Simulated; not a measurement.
Input for MoSe2 on TaS2 (TaS2 trigonal-prismatic (1H); MoSe2 trigonal-prismatic (1H); facing atoms over hollows or bridges; layers strained to one cell):

Input:
```yaml
crystal:
  lattice:
    - [3.312845035, 0.0, 0.0]
    - [-1.656422518, 2.869007959, 0.0]
    - [0.0, 0.0, 27.58]
  atoms:
    - { symbol: S, position: [0.6666667, 0.3333333, 0.3263234] }
    - { symbol: Ta, position: [0.3333333, 0.6666667, 0.3832487] }
    - { symbol: S, position: [0.6666667, 0.3333333, 0.440174] }
    - { symbol: Se, position: [0.0, 0.0, 0.5525743] }
    - { symbol: Mo, position: [0.3333333, 0.6666667, 0.6131255] }
    - { symbol: Se, position: [0.0, 0.0, 0.6736766] }
  symmetry: { detect: true }
basis:
  ecutwfc: 420
  ecutrho_ratio: 4
  xc_grid: 2
kpoints:
  mp_grid: { grid: [15, 15, 1] }
hamiltonian:
  xc: pbe
  dispersion: d3bj
  pseudopotentials: { kind: paw }
scf:
  n_extra_bands: 18
  occupations: { method: fermi_dirac, width: 0.05 }
output:
  forces: true
  eigenstates:
    kpoints:
      - [0.0, 0.0, 0]
      - [0.333333, 0.333333, 0]
      - [-0.5, 0.0, 0]
      - [0.166667, 0.166667, 0]
    e_range: [-3, 3.5]
    localisation: true
efield:
  axis: 3
  dipole_correction: true
relax:
  f_tol: 0.012
  max_steps: 80
```

All values below come from PBE+D3(BJ) (plane waves to 420 eV, PAW). Scalar-relativistic, without spin–orbit coupling; the runs are not spin-polarised. Its k-point mesh 15×15×1, Fermi–Dirac width 0.05 eV. A dipole correction is on.

Question: What does the end of the output print (band table and long remarks left out, numbers rounded to eight decimals)?

Answer: 
```
SCF converged after 6 iterations
Free energy (F): -27638.004737 eV
Harris-Foulkes:  -27638.004737 eV  (|F-HF|=8.82e-9)
Internal energy: -27637.983407 eV  (E = F + TS)
E sigma→0 (E₀):  -27637.994072 eV
Entropy (-TS):   -0.021330 eV (-3.555 meV/atom)
Fermi energy:    1.849212 eV
Dipole field:    D = 0.025594 V/Å  (p = 0.037077 e·Å, saw-weighted, corrected)
Work function:   Φ+ = 5.2734 eV   Φ− = 5.9793 eV
Levels:          The Fermi level and band energies are counted from a zero that moves with the ramp; work functions are not
--- Per-component energies (eV) ---
  E_band       = -1669.979447
  E_kinetic    = 1259.898502
  E_local      = -87262.982555  (includes V_loc(G=0)·N_el)
  E_nonlocal   = -976.641292
  E_hartree    = 42973.688474
  E_xc         = -806.111673
  E_vxc        = -806.352234  (∫ρ·V_xc dr)
  E_paw        = -16621.500884  (= ΣΔE_a)
  E_vpaw       = 170.279746  (= ΣTr[D̂ρ^β])
  E_aug_tail   = -0.000975  (compensation charges beyond the density's cutoff)
  E_efield     = 0.000474  (sawtooth field / dipole correction)
  E_vefield    = -1.544084  (∫n·V_field dr)
  E_ewald      = 33797.942362
  E_disp       = -2.275840  (pairwise vdW)
  E_smearing   = -0.021330  (= −TS)
  E_closure    = 0.000000  (closes the sum)
  Σ components = -27638.004737   (vs F -27638.004737, Δ=0.00e0)
--- Forces (eV/Å), atoms counted from 1 ---
  atom   1  S      0.00000000    0.00000000     0.00119467
  atom   2  Ta     0.00000000    0.00000000    -0.00010531
  atom   3  S      0.00000000    0.00000000    -0.00027520
  atom   4  Se    0.00000000     0.00000000     0.00080732
  atom   5  Mo     0.00000000    0.00000000     0.00176938
  atom   6  Se    0.00000000     0.00000000    -0.00338932
  max |Σ_I F_I| component: 1.55e-6 eV/Å
--- Relaxed structure (5 steps of the walk, 5 accepted, 0 SCFs on fresh bases) ---
  F+E_penalty+E_count = -27638.00473732 eV   max|allowed force component| = 3.390e-3 eV/Å
  atoms:
    - { symbol: S, position: [0.66666667, 0.33333333, 0.33106407] }
    - { symbol: Ta, position: [0.33333333, 0.66666667, 0.38806141] }
    - { symbol: S, position: [0.66666667, 0.33333333, 0.44456037] }
    - { symbol: Se, position: [0.0, 0.0, 0.54827766] }
    - { symbol: Mo, position: [0.33333333, 0.66666667, 0.60836600] }
    - { symbol: Se, position: [0.0, 0.0, 0.66879298] }
```

Cost: very roughly 3.0 core-minutes.
